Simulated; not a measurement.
## PBE against r2SCAN: RuO2, biaxial strain −0.71 %, plane normal [001], relaxed out of plane

The parent structure is RuO$_{2}$ in the rutile structure (space group P4_2/mnm, No. 136; a = 4.523 Å, c = 3.119 Å). Axes: x, y, z lie along a, b, c of the conventional cell.

(Cell as relaxed with PBE.)

Levels (PAW): PBE (420 eV, scalar-relativistic without spin-orbit coupling); r2SCAN (500 eV, spin-orbit coupling left out).

Each level relaxes its own structure.

```csv
base,PBE,r2SCAN
volume per atom,10.64 Å³,10.39 Å³
lattice parameter a,4.523 Å,4.480 Å
band gap,zero,zero
```

Now apply this change: biaxial strain −0.71 %, plane normal [001], relaxed out of plane (Cartesian); in-plane vectors clamped, the third vector and the atoms free.

```json
[
 {"quantity": "pressure (mean of the normal stresses, compression positive)", "PBE": "1.9 GPa", "r2SCAN": "2.2 GPa"},
 {"quantity": "volume per atom", "PBE": "10.54 Å³", "r2SCAN": "10.30 Å³"},
 {"quantity": "band gap", "PBE": "zero", "r2SCAN": "zero"}
]
```

PBE's pressure lies below r2SCAN's (1.9 against 2.2 GPa); PBE's volume per atom lies 0.24 Å³ above r2SCAN's (2.3 %); the two agree on the band gap. Neither level is exact; r2SCAN is the comparison here, not a measurement.

Stability against distortions was not tested. Starting moments died away, wholly or in part, for the base under r2SCAN; another magnetic solution may exist. No Hubbard U is applied; rutile RuO$_{2}$ is a well-known metal, but a U can make it magnetic in such calculations. The final runs are not spin-polarised.
